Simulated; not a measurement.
Consider a 32-atom cell of Ga(P,As,Sb) started in the zinc blende structure, site fractions P 0.188, As 0.438, Sb 0.375, short-range order -0.02 among the nearest mixed sites of the first mixed sublattice (0 is random, a negative value favours unlike neighbours), space group P1 at the end. Its start:

```yaml
crystal:
  lattice:
    - [-5.86524, 5.86586, 5.86568]
    - [5.86718, -5.86754, 5.86930]
    - [5.86792, 5.87021, -5.86736]
  atoms:
    - { symbol: Ga, position: [0.00903, 0.24873, 0.73750] }
    - { symbol: Ga, position: [0.98820, 0.49070, 0.51217] }
    - { symbol: Ga, position: [0.98529, 0.74818, 0.23614] }
    - { symbol: Ga, position: [0.23650, 0.98444, 0.74972] }
    - { symbol: Ga, position: [0.99016, 0.99056, 0.98790] }
    - { symbol: Ga, position: [0.25208, 0.27475, 0.52181] }
    - { symbol: Ga, position: [0.26297, 0.51197, 0.24887] }
    - { symbol: Ga, position: [0.49729, 0.73991, 0.74958] }
    - { symbol: Ga, position: [0.23764, 0.74002, 0.98839] }
    - { symbol: Ga, position: [0.50148, 0.98636, 0.50139] }
    - { symbol: Ga, position: [0.52205, 0.27182, 0.27327] }
    - { symbol: Ga, position: [0.73333, 0.50709, 0.73715] }
    - { symbol: Ga, position: [0.50545, 0.51566, 0.98855] }
    - { symbol: Ga, position: [0.75334, 0.73742, 0.49912] }
    - { symbol: Ga, position: [0.77634, 0.01422, 0.26653] }
    - { symbol: Ga, position: [0.75065, 0.23478, 0.99946] }
    - { symbol: As, position: [0.25214, 0.49874, 0.99218] }
    - { symbol: As, position: [0.24706, 0.73891, 0.74587] }
    - { symbol: Sb, position: [0.24581, 0.00447, 0.50011] }
    - { symbol: Sb, position: [0.49770, 0.25614, 0.99979] }
    - { symbol: Sb, position: [0.24795, 0.25018, 0.25298] }
    - { symbol: P, position: [0.49919, 0.50835, 0.75000] }
    - { symbol: As, position: [0.51145, 0.74614, 0.50796] }
    - { symbol: As, position: [0.74673, 0.98746, 0.99897] }
    - { symbol: Sb, position: [0.50530, 0.99709, 0.24605] }
    - { symbol: Sb, position: [0.75710, 0.25927, 0.74975] }
    - { symbol: P, position: [0.75433, 0.50689, 0.50913] }
    - { symbol: As, position: [0.99092, 0.74458, 0.98707] }
    - { symbol: As, position: [0.74596, 0.75239, 0.25320] }
    - { symbol: As, position: [0.98957, 0.99329, 0.74233] }
    - { symbol: P, position: [0.00441, 0.25736, 0.50635] }
    - { symbol: Sb, position: [0.00259, 0.50212, 0.26071] }
```

The mixing enthalpy is taken against the end members in the zinc blende type, relaxed in the same cell and mesh.

All values below come from PBE (plane waves to 420 eV, PAW). Spin–orbit coupling is left out; with elements this heavy it can move edges by tenths of an eV. Its k-point mesh 3×3×3, Fermi–Dirac width 0.01 eV.

```csv
end member,weight,volume per atom (Å³),PBE gap (eV)
GaP,0.188,20.88,1.57
GaAs,0.438,23.70,0.16
GaSb,0.375,30.08,0.00
```

Q: Predict the alloy's volume, bond lengths, mixing enthalpy and gap.

A: 
- volume per atom: 25.33 Å³
- As–Ga bonds (within 1.22 times the sum of covalent radii): 2.506 Å on average, from 2.470 to 2.546 (28)
- Ga–Sb bonds (within 1.22 times the sum of covalent radii): 2.653 Å on average, from 2.618 to 2.688 (24)
- Ga–P bonds (within 1.22 times the sum of covalent radii): 2.430 Å on average, from 2.393 to 2.458 (12)
- mixing enthalpy per site of the mixed sublattice: 59 meV
- departure of the mean lattice parameter from Vegard's line: under 0.15 %, inside the noise of the relaxations
- PBE gap over the mesh and listed points off it: closed or nearly so
